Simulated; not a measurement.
Take CaS in the rock salt structure (space group Fm-3m, No. 225) as the base.

```
CaS
1.0
    0.00000     2.85601     2.85601
    2.85601     0.00000     2.85601
    2.85601     2.85601     0.00000
Ca S
1 1
Direct
  0.00000   0.00000   0.00000
  0.50000   0.50000   0.50000
```

Cartesian axes are those of the cell as printed.

All numbers come from plane-wave PAW DFT at the PBE level (unnamed code 420 eV), no spin-orbit coupling.

For the base:

| Quantity | Result |
|---|---|
| Electron mass | 1.4 mₑ along k, 0.31 mₑ across (at X) |
| Band gap | 2.38 eV |

It is then changed as follows: uniaxial strain ε_zz = +1.00 %, all other strain components held at zero, atoms relaxed at fixed cell.

**Question.** What does the calculation give for the electron mass, energy relative to the base, stress and band gap after the change?

**Answer.** The electron mass changes from 1.4 mₑ along k, 0.31 mₑ across (at X) to 1.4 mₑ along k, 0.32 mₑ across (at X); the energy increases by 0.9 meV/atom; the stress (xx, yy, zz, yz, xz, xy; compression positive) amounts to (-0.24, -0.24, -1.16, 0.00, 0.00, 0.00) GPa; the band gap increases by 0.02 eV (2.38 eV → 2.40 eV).

Masses are band curvatures over ±0.01 Å⁻¹ around the edge. Along k means along the line from Γ to the band edge. Gaps are Kohn–Sham eigenvalue differences; semilocal functionals usually give less than the measured gap. Stability against distortions was not tested.
